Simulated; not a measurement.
Consider the reaction energy. Reaction: Ti4O7 (Pmm2) → 2 Ti2O3 (Imm2) + 1/2 O2 (gas). The sign is products less reactants.

Ti2O3 (Imm2), 5 atoms in the cell; this is a cell whose start was taken from, or built on, an entry of a structure database, and that this text hasn't matched to a measured one; spin state with r2SCAN: run without spin, k-point mesh 10×10×10 on the run's own vectors.
```xyz
5
Lattice="0.0000 -3.7724 0.0000 3.4296 0.0000 0.0000 -1.7148 1.8862 5.0948" Properties=species:S:1:pos:R:3 pbc="T T T"
Ti     0.0000     0.0000     0.0243
Ti     0.0000    -1.8862     2.4204
O      0.0000     0.0000     2.0329
O      1.7148    -1.8862     3.2057
O      0.0000    -1.8862     0.3955
```

Ti4O7 (Pmm2), 11 atoms in the cell; this is a cell whose start was taken from, or built on, an entry of a structure database, and that this text hasn't matched to a measured one; spin state with r2SCAN: run without spin, k-point mesh 10×10×4 on the run's own vectors.
```yaml
crystal:
  lattice:
    - [3.66283, 0.00000, 0.00000]
    - [0.00000, 3.77961, 0.00000]
    - [0.00000, 0.00000, 9.83227]
  atoms:
    - { symbol: Ti, position: [0.00000, 0.00000, 0.00033] }
    - { symbol: Ti, position: [0.00000, 0.50000, 0.24337] }
    - { symbol: Ti, position: [0.50000, 0.50000, 0.50292] }
    - { symbol: Ti, position: [0.50000, 0.00000, 0.74549] }
    - { symbol: O, position: [0.00000, 0.00000, 0.20487] }
    - { symbol: O, position: [0.50000, 0.50000, 0.30914] }
    - { symbol: O, position: [0.00000, 0.50000, 0.04308] }
    - { symbol: O, position: [0.50000, 0.00000, 0.95346] }
    - { symbol: O, position: [0.50000, 0.50000, 0.70521] }
    - { symbol: O, position: [0.00000, 0.00000, 0.79409] }
    - { symbol: O, position: [0.50000, 0.00000, 0.54089] }
```

An isolated O2 molecule (triplet) in a box of 11 × 11 × 13 Å.

Computed with an electronic-structure code (plane waves, PAW), the program's default PAW set, cutoff 420 eV. The structures are at rest with r2SCAN; other levels are single points on them. HSE06 runs on coarser k-point meshes, mended by the r2SCAN difference between the two meshes. Neutral cells; Fermi-Dirac smearing of at most 0.05 eV in the solids, energies taken to zero width. The lattices are those relaxed with r2SCAN, so at other levels the solids can be strained. A dispersion term (D3(BJ), or D4 for r2SCAN) was computed beside these levels and is taken off wherever the name lacks it. The PAW files were made for PBE and serve at the other functionals too. Space groups of crystals are read within 0.01 Å. Static lattices, no vibrational contributions. The structures are the rest points that the relaxations reached, not proven lowest. Both solids are hypothetical: anatase TiO2 with oxygen atoms taken out in an ordered way, not the known corundum-type Ti2O3 or the Magnéli phase Ti4O7. They were run without spin with HSE06 too. Ti3+ can carry a moment, so spin-polarised states may lie lower and shift the reaction energy noticeably.

Q: What is the computed value (HSE06)?

A: 4.81 eV, for Ti4O7 (Pmm2) → 2 Ti2O3 (Imm2) + 1/2 O2 (gas), with both solids non-magnetic.

The program is a code for electronic structure.
